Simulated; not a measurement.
Starting geometry of a relaxation of a model of amorphous Si30N44Ge3, as a machine-learned potential (CHGNet) left it. It is a model cell: composition and starting density were chosen by hand, and all elements were melted together.

```xyz
77
Lattice="9.5960 0.0000 0.0000 0.0000 9.5960 0.0000 0.0000 0.0000 9.5960" Properties=species:S:1:pos:R:3 pbc="T T T"
Si     2.3950     5.2881     6.0164
Si     9.5820     6.0544     6.7301
Si     5.5711     8.9857     1.6912
Si     8.1400     1.8954     8.0691
Si     1.0196     5.7154     1.7692
Si     1.0876     0.2536     8.7044
Si     5.3707     7.2208     0.0133
Si     1.5346     3.5703     3.5515
Si     8.6477     3.2775     5.2429
Si     2.0367     8.3847     6.1749
Si     6.9213     5.4531     5.0594
Si     7.0388     1.6580     1.1432
Si     8.5036     7.6200     9.5648
Si     5.1236     2.1908     8.9198
Si     4.0324     4.5642     1.3590
Si     6.5933     3.8542     2.9670
Si     1.4913     1.2150     4.1904
Si     3.8957     8.9482     8.5731
Si     0.4239     0.3347     1.5402
Si     4.2594     3.4279     4.5160
Si     8.4192     6.4681     2.6652
Si     6.7527     8.2802     4.4754
Si     0.1639     8.1726     3.9233
Si     3.1266     1.7698     1.4713
Si     4.8005     7.1159     6.4482
Si     6.7813     1.6214     5.2530
Si     3.0536     1.6400     6.8727
Si     8.9934     3.1496     1.2389
Si     8.6357     8.9025     6.6951
Si     4.8076     4.2213     6.8251
N      5.6225     3.6981     8.1899
N      3.5959     3.1394     6.2881
N      6.7617     1.5401     9.0388
N      3.7305     8.1419     5.5831
N      1.6371     1.7931     7.8185
N      2.5458     0.6483     5.4517
N      8.4951     5.0197     5.7197
N      3.9075     5.6781     6.7858
N      7.2545     9.5028     5.6339
N      2.5501     2.1762     3.0776
N      7.7843     2.4088     6.4743
N      1.1364     4.7704     7.2036
N      7.4868     2.7205     4.0187
N      0.1416     8.7675     0.3409
N      5.4231     8.6329     3.4231
N      5.0595     7.7690     7.9975
N      3.9456     2.9275     0.5104
N      1.8200     0.9528     0.7021
N      1.4345     6.7353     5.9993
N      5.2286     5.5879     0.5329
N      7.2307     5.4247     3.3231
N      4.2540     0.9901     8.0072
N      6.2748     6.9618     5.5196
N      5.5782     1.0705     1.7273
N      2.5775     5.4016     1.3124
N      4.2736     8.4433     0.6529
N      0.4627     4.0513     2.2389
N      2.2596     8.7643     7.9321
N      0.5328     6.6227     3.2032
N      4.8511     3.9301     2.8607
N      8.9984     6.2104     0.9738
N      8.7048     1.4717     1.6244
N      2.6736     4.5383     4.4258
N      8.6532     7.3041     7.6856
N      0.8710     9.5575     3.1597
N      5.6754     4.2847     5.3473
N      9.0492     3.1455     9.0573
N      5.0896     1.6362     4.8329
N      7.2263     3.4893     1.3583
N      9.0593     0.4550     7.8857
N      0.3543     8.7761     5.5575
N      0.5664     2.6191     4.6654
N      6.8419     7.9815     0.6519
N      8.0899     7.9836     3.4622
Ge     1.0845     3.3985     8.3002
Ge     4.2593     0.0101     4.5851
Ge     6.6638     4.6903     9.3763
```

All values below come from PBE, scalar-relativistic without spin-orbit coupling (plane waves to 420 eV, PAW). Sampling: the zone centre alone; Fermi-Dirac width 0.02 eV; no spin polarisation. The cell is held.

Neighbours within Si-Si 2.60 Å, Si-N 2.30 Å, Si-Ge 2.70 Å, N-N 1.70 Å, N-Ge 2.29 Å, Ge-Ge 2.81 Å count as bonded. Two cations that share two anions don't count as bonded, nor two that share one unless they lie closer than Si-Si 2.38 Å, Si-Ge 2.47 Å, Ge-Ge 2.57 Å.

**Question.** What does the relaxation do?

**Answer.** The energy falls by 30 meV/atom in 38 steps, and the largest force component goes from 0.94 to 0.025 eV/Å. The run converged. Stress components of up to 3.5 GPa stay. Mean coordination at one set of cut-offs (metal atoms count anions alone where O, N, F or Cl are present): Si 4.07 to 4.10, N 3.00 to 3.05, Ge 3.33 to 3.67. A later run seeded with moments lost them.

**Question.** How do the atoms move (Å, apart from the cell's own change and a common shift)?

**Answer.** 
```
atom     dx     dy     dz
----  -----  -----  -----
Si5    0.61  -0.30   0.76
Si17  -0.52  -0.39   0.49
N61   -0.60  -0.17  -0.28
N63   -0.57   0.23  -0.27
N49   -0.19   0.18  -0.37
Ge77   0.27   0.15   0.29
Si20   0.22  -0.32  -0.14
N59   -0.05   0.00  -0.38
N54    0.24   0.06   0.25
Si8    0.01  -0.33   0.07
N71   -0.03   0.31   0.09
N55    0.29   0.06   0.15
N40    0.31   0.06   0.07
Si1   -0.13   0.11  -0.25
Si23   0.10  -0.26   0.11
N32   -0.11   0.04  -0.27
N57    0.21  -0.19  -0.03
N74    0.05  -0.21   0.17
Ge75  -0.08   0.08  -0.24
Si24  -0.16   0.20  -0.02
N38   -0.14   0.02  -0.21
N42   -0.01   0.19  -0.11
N50    0.16   0.08   0.10
Si15   0.20  -0.02   0.04
N72   -0.04  -0.12   0.14
N73   -0.03   0.18  -0.04
N65    0.00  -0.15   0.11
Si14   0.00   0.15  -0.11
Si21  -0.04  -0.08  -0.15
N31   -0.03   0.16  -0.06
N56    0.01   0.17   0.02
Si19   0.02  -0.13   0.10
N60    0.15  -0.08  -0.01
Si28   0.14  -0.04  -0.04
Si2   -0.11   0.07  -0.08
Si30  -0.09   0.03  -0.12
Si16   0.11  -0.09  -0.02
Si10   0.02   0.13   0.06
N68    0.09  -0.10   0.01
N44    0.03  -0.12   0.07
Si29  -0.07   0.10   0.07
N67    0.00   0.12  -0.06
N69    0.13  -0.02  -0.02
Si3    0.06   0.12   0.04
N70   -0.03   0.06   0.11
N62    0.09  -0.03  -0.08
N51    0.07  -0.10  -0.01
N46   -0.11  -0.04   0.03
N64    0.01   0.10  -0.06
N52   -0.01   0.09  -0.07
Si7   -0.03   0.10   0.05
Si26   0.07  -0.08  -0.01
Si27   0.00   0.06  -0.09
N33   -0.04   0.09   0.01
Si13  -0.08   0.05  -0.03
N35    0.01   0.09  -0.05
Si6   -0.05   0.02   0.08
N66   -0.01  -0.07  -0.06
N45   -0.02  -0.09  -0.01
Si11  -0.07  -0.03  -0.06
N48   -0.06   0.04   0.05
Si18   0.00   0.09   0.01
N58   -0.04   0.08   0.03
Si22  -0.02  -0.08   0.02
Si12   0.07  -0.04  -0.01
N53   -0.04  -0.06   0.04
Si4   -0.04   0.06   0.03
N34   -0.02   0.03   0.07
N37   -0.07   0.01   0.02
N47    0.06   0.00  -0.03
N43    0.04  -0.04   0.02
Si25  -0.05  -0.02   0.00
Si9   -0.04   0.02   0.04
N39   -0.03  -0.05   0.02
Ge76  -0.01  -0.05  -0.01
N36    0.00  -0.02  -0.01
N41   -0.01  -0.02   0.01
```
